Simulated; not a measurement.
## CdTe in the rock salt structure (space group Fm-3m, No. 225)

```xyz
2
Lattice="0.0000 3.0626 3.0626 3.0626 0.0000 3.0626 3.0626 3.0626 0.0000" Properties=species:S:1:pos:R:3 pbc="T T T"
Cd     0.0000     0.0000     0.0000
Te     3.0626     3.0626     3.0626
```

Method: Kohn–Sham DFT with the PBE functional, run with PAW and 420 eV plane waves, scalar-relativistic without spin-orbit coupling. Γ-centred 13×13×13 mesh, Fermi–Dirac width 0.05 eV.

| Item | Result |
|---|---|
| Volume per atom | 28.73 Å³ |
| Density | 6.94 g/cm³ |
| Band gap | zero |
| Total energy | -7617.490 eV/atom (σ→0; compares only within this code and set-up) |

No phonon test of stability was made. The final runs are not spin-polarised. This is not the structure that CdTe has at room temperature and ambient pressure.
